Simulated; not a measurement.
```
CELL_PARAMETERS angstrom
      3.64892     0.00000     0.00000
     -1.82446     3.16006     0.00000
      0.00000     0.00000    26.90000
ATOMIC_POSITIONS crystal
  S  0.66667 0.33333 0.33772
  Zr 0.00000 0.00000 0.39192
  S  0.33333 0.66667 0.44598
  S  0.66667 0.33333 0.55403
  Zr 0.33333 0.66667 0.60808
  S  0.00000 0.00000 0.66227
```

Values marked by level come from PBE+D3(BJ) (plane waves to 420 eV, PAW); PBE (plane waves to 420 eV, PAW); r2SCAN (plane waves to 500 eV, PAW); HSE06 (plane waves to 420 eV, PAW). Geometries and values that name no level are of the first. Scalar-relativistic, without spin–orbit coupling; PBE gaps are too small against experiment. Its k-point mesh 9×9×1, Fermi–Dirac width 0.01 eV. HSE06 ran on meshes of its own (9×9×1); its edges and gaps are taken over the mesh and over extra points off it, mostly where PBE has its edges. A dipole correction is on.

### Question
Name the layers and their stacking, and give its binding and gap.

### Answer
2 layers of ZrS2, started at antiparallel, shifted by (1/3,2/3) (ZrS2 octahedral (1T); facing atoms over hollows or bridges).
The step of the vacuum level across the stack (top less bottom) comes out as -0.05 eV, the interaction energy of the frozen layers is -22.7 meV/Å² and the interaction energy without the D3 term at this geometry is +4.2 meV/Å². The interaction energy at r2SCAN, without a dispersion term, at this geometry is -1.9 meV/Å² and the r2SCAN gap over the mesh and listed points off it comes out as 1.38 eV. The spacing and interaction energy when relaxed at plain PBE (a flat surface, so the spacing is loose) comes out as 4.0 Å and -0.6 meV/Å². The PBE gap over the mesh and listed points off it comes out as 1.05 eV, indirect (lowest direct gap 1.63 eV) and the valence and conduction edges under the vacuum level of the lower face is 6.41 and 5.36 eV. The HSE06 gap at the same geometry is 1.85 eV.
